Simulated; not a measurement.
**RbH: alloy series**

The reference is RbH in the rock salt structure (space group Fm-3m, No. 225; a = 5.926 Å).

The other end (x = 1) is LiH in the rock salt structure (space group Fm-3m, No. 225): 7.88 Å³/atom, gap 2.73 eV.

Li replaces a fraction x of Rb; each row is one arrangement (x, atoms in the cell, starting space group or random), fully relaxed.

Calculations: PBEsol (PAW; 420 eV plane waves; without spin-orbit coupling).

Notes on the quantities. gap character: in this cell's own zone, which can be folded; deviation of the volume from the linear: Vegard-type) interpolation.

| variant | gap character | mixing energy | band gap | deviation of the volume from the linear |
|---|---|---|---|---|
| base | – | – | 2.69 eV | – |
| x(Li) = 0.25, 8 atoms, Cmmm | indirect, Z–A₀ (60 % along) → Γ | +132 meV/atom | 2.23 eV | +3.7 % |
| x(Li) = 0.25, 8 atoms, P4/mmm | indirect, M → X | +136 meV/atom | 1.81 eV | +4.2 % |
| x(Li) = 0.333, 6 atoms, Immm | indirect, W → T | +156 meV/atom | 2.15 eV | -1.4 % |
| x(Li) = 0.667, 6 atoms, P-3m1 | direct at L | +174 meV/atom | 2.17 eV | -6.8 % |
| x(Li) = 0.75, 8 atoms, Pm-3m | indirect, X → R | +0.324 eV/atom | 2.16 eV | +17.5 % |
| x(Li) = 0.75, 8 atoms, Cmmm | indirect, R → T | +0.223 eV/atom | 1.81 eV | +2.4 % |
| x(Li) = 0.75, 8 atoms, P4/mmm | indirect, X → A | +0.230 eV/atom | 1.51 eV | +13.9 % |

These are small ordered cells, not random alloys; other orderings at the same x differ. Whether these cells are dynamically stable was not tested. Labels are those of the standard path for the cell's own space group.
